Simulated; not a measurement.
Take Si in the diamond structure (space group Fd-3m, No. 227; a = 5.4443 Å) as the base.

All numbers come from r2SCAN, PAW, 500 eV (spin-orbit coupling left out).

Base values:

The valley order is a point along ⟨100⟩, about 1.0 Å⁻¹ from Γ 0.78 eV; L along ⟨111⟩ 1.84 eV and the hole mass comes out as 0.17, 0.25, 0.25 mₑ (at Γ).

One thing is altered: every lattice vector is stretched by 2.00 %; the atoms relax in the strained cell.

### Question
How does this affect the valley order, hole mass and energy relative to the base?

### Answer
The valley order (the lowest conduction-band minima on the path, energy above the VBM, named in the base's zone) goes from a point along ⟨100⟩, about 1.0 Å⁻¹ from Γ 0.78 eV; L along ⟨111⟩ 1.84 eV to a point along ⟨100⟩, about 0.9 Å⁻¹ from Γ 0.87 eV; L along ⟨111⟩ 1.62 eV; the hole mass (degenerate bands, along [100]) goes from 0.17, 0.25, 0.25 mₑ (at Γ) to 0.15, 0.26, 0.26 mₑ (at Γ); the energy goes up by 21 meV/atom.

The place of the ⟨100⟩ valley is read off the sampled points of the k-path; its apparent shift is a single step between them, so it isn't resolved. The levels and masses belong to the bands next to the band gap. Masses are band curvatures over ±0.01 Å⁻¹ around the edge. No phonon test of stability was made.
